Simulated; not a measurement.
Step 3 of the relaxation of C on the Al site (broken-bond start) in wurtzite AlN, charge +1: positions (Å) and forces (eV/Å). Computed with PBE, PAW (plane waves to 420 eV). 2×2×2 shifted k-points, no spin polarisation. The relaxation began from the geometry relaxed at the charge before, with small random moves. Other starts of this defect can end lower.

```
96
Lattice="9.3908 0.0000 0.0000 0.0000 10.8435 0.0000 0.0000 0.0000 10.0363" Properties=species:S:1:pos:R:3:forces:R:3 pbc="T T T"
C     -0.0017     1.3750     5.1703    0.0849    1.0808    0.0340
Al     0.0005     3.6349     2.5053    0.0223   -0.0584    0.8263
Al     1.5112     0.9223     2.4848   -0.4201    0.1893    0.3953
Al     1.5578     4.5189     4.9803   -0.7251   -0.2925   -0.1261
N     -0.0007     1.8327     1.8685    0.0677   -0.0299   -0.1689
N     -0.0062     3.6527     4.3943    0.1331    0.4703   -0.1458
N      1.2479     1.0026     4.5600    0.3163   -0.6226   -0.2535
N      1.5654     4.5180     1.8756    0.1051    0.0188   -0.2014
Al     0.0045     1.8162    10.0105   -0.1296   -0.0746   -0.0933
Al    -0.0001     3.6259     7.4253   -0.0003   -0.1672   -0.5226
Al     1.6126     0.8653     7.4850   -0.3764   -0.0354   -0.1945
Al     1.5616     4.5069     9.9969   -0.0069    0.0111    0.0352
N      0.0046     1.6676     6.5938   -0.0799   -0.1837    0.1253
N      0.0024     3.5800     9.3384   -0.0079    0.0325    0.0616
N      1.5485     0.9050     9.3864    0.1438    0.0132    0.1075
N      1.5727     4.5023     6.9012    0.1890    0.0386    0.1423
Al    -0.0005     7.2075     4.9966   -0.0127   -0.2578   -0.0094
Al    -0.0007     9.0252     2.4942    0.0179   -0.0425    0.0764
Al     1.5701     6.3248     2.4835   -0.1026   -0.1291    0.1660
Al     1.5406     9.8772     5.0312   -0.2340    0.2982    0.1244
N      0.0020     7.2294     1.8992   -0.0062    0.0640   -0.0963
N      0.0011     9.0187     4.4106   -0.0216   -0.1457   -0.1186
N      1.5743     6.3350     4.4032    0.1939    0.2134   -0.0538
N      1.5549     9.9658     1.9317    0.0916   -0.0236   -0.1410
Al     0.0007     7.2155    10.0243    0.0458    0.0030   -0.0078
Al     0.0029     9.0032     7.5391   -0.0029    0.1032   -0.1049
Al     1.5710     6.3178     7.5096   -0.0824   -0.1134   -0.1049
Al     1.5633     9.9420    10.0300   -0.0779    0.0078   -0.0322
N      0.0012     7.2123     6.9128   -0.0077    0.0702    0.0827
N      0.0021     9.0319     9.4453    0.0051   -0.0177    0.0597
N      1.5666     6.3180     9.4189    0.0217    0.0443    0.0414
N      1.5659     9.9137     6.9205    0.1526   -0.1435    0.1325
Al     3.1116     1.8572     5.0366   -0.4002    0.1542    0.0690
Al     3.1260     3.6189     2.4882   -0.1330    0.1725    0.0619
Al     4.6945     0.9025     2.5130    0.0435    0.0258   -0.0735
Al     4.6930     4.5299     5.0007    0.0950   -0.0039   -0.0984
N      3.1019     1.7889     1.9439    0.1100   -0.0406    0.0062
N      3.1241     3.6241     4.4026    0.2171   -0.1531   -0.0430
N      4.6900     0.9292     4.4331    0.0308   -0.0860   -0.0634
N      4.6968     4.5159     1.9013   -0.0167   -0.0247   -0.0447
Al     3.1226     1.8014    10.0360   -0.0530    0.0398   -0.1024
Al     3.1391     3.6153     7.5219   -0.1743    0.0806   -0.0389
Al     4.6951     0.8976     7.5306    0.0799    0.0545    0.0258
Al     4.6962     4.5192    10.0245   -0.0119   -0.0407    0.0115
N      3.1314     1.8034     6.9220    0.1964   -0.0118    0.0245
N      3.1333     3.6016     9.4314    0.0693   -0.0411    0.0361
N      4.6986     0.9081     9.4484   -0.0559   -0.0309    0.0467
N      4.6956     4.5117     6.9149   -0.0089    0.0165    0.0349
Al     3.1312     7.2403     5.0005   -0.0974   -0.0661   -0.0449
Al     3.1341     9.0491     2.4861   -0.0881   -0.0709    0.0996
Al     4.6960     6.3332     2.4876    0.0169   -0.0404    0.0701
Al     4.6980     9.9637     5.0224   -0.0871   -0.1312    0.0678
N      3.1291     7.2410     1.9031    0.0603    0.0590   -0.0584
N      3.1214     9.0847     4.4094    0.1405   -0.0122   -0.0461
N      4.6971     6.3447     4.4042   -0.0191    0.0360    0.0089
N      4.6967     9.9494     1.9086   -0.0037    0.0415    0.0311
Al     3.1313     7.2250    10.0258   -0.0674   -0.0589   -0.0170
Al     3.1421     9.0183     7.5313   -0.1245    0.0195   -0.0923
Al     4.6963     6.3208     7.5113   -0.0089   -0.0071   -0.0401
Al     4.6967     9.9379    10.0351    0.0404    0.0063   -0.0713
N      3.1315     7.2258     6.9134    0.0873    0.0350    0.0552
N      3.1269     9.0399     9.4413    0.0527    0.0127    0.0452
N      4.6961     6.3234     9.4256    0.0118    0.0312    0.0144
N      4.6986     9.9382     6.9333   -0.0127    0.0338   -0.0035
Al     6.2729     1.8511     5.0351    0.3893    0.2836    0.0624
Al     6.2690     3.6213     2.4819    0.1210    0.1157    0.1800
Al     7.8873     0.9251     2.5014    0.3016    0.1446    0.2312
Al     7.8349     4.5183     4.9849    0.5083   -0.2753   -0.2238
N      6.2925     1.7879     1.9488   -0.1230   -0.0476   -0.0082
N      6.2634     3.6186     4.3982   -0.1908   -0.0741    0.0223
N      8.1385     0.9951     4.5598   -0.2706   -0.5523   -0.1811
N      7.8318     4.5180     1.8757   -0.1493    0.0396   -0.2747
Al     6.2693     1.8043    10.0397    0.1730   -0.0488   -0.1183
Al     6.2523     3.6177     7.5243    0.1807    0.0425   -0.0730
Al     7.7834     0.8642     7.4731    0.3518    0.0307    0.0503
Al     7.8328     4.5085     9.9972    0.0223   -0.0432    0.0399
N      6.2641     1.8077     6.9217   -0.2692   -0.0827   -0.0091
N      6.2599     3.6026     9.4341   -0.0694   -0.0024    0.0261
N      7.8445     0.9070     9.3841   -0.0871   -0.0130    0.0829
N      7.8174     4.5046     6.9005   -0.1559    0.0178    0.2154
Al     6.2617     7.2452     5.0002    0.1043   -0.2075   -0.0445
Al     6.2589     9.0497     2.4902    0.0841   -0.0742    0.0122
Al     7.8241     6.3239     2.4778    0.0785   -0.1088    0.2482
Al     7.8496     9.8753     5.0300    0.3235    0.2899    0.1875
N      6.2631     7.2417     1.9023   -0.0505    0.0580   -0.0607
N      6.2707     9.0844     4.4119   -0.1348    0.0143   -0.0777
N      7.8157     6.3339     4.3994   -0.1688    0.2494   -0.0209
N      7.8364     9.9681     1.9318   -0.0723   -0.0328   -0.0528
Al     6.2624     7.2245    10.0237    0.0349   -0.0100    0.0093
Al     6.2533     9.0162     7.5288    0.1482    0.0663   -0.0251
Al     7.8231     6.3168     7.5128    0.0740   -0.0792   -0.1591
Al     7.8316     9.9394    10.0346    0.0439    0.1488   -0.1248
N      6.2615     7.2241     6.9130   -0.0662    0.0470    0.0639
N      6.2684     9.0412     9.4398   -0.0745   -0.0404    0.0547
N      7.8278     6.3186     9.4202   -0.0409    0.0320    0.0360
N      7.8324     9.9141     6.9225   -0.2018   -0.2097    0.0257
```

The cell's energy here lies 0.49 eV above the relaxed end, reached after 13 steps.
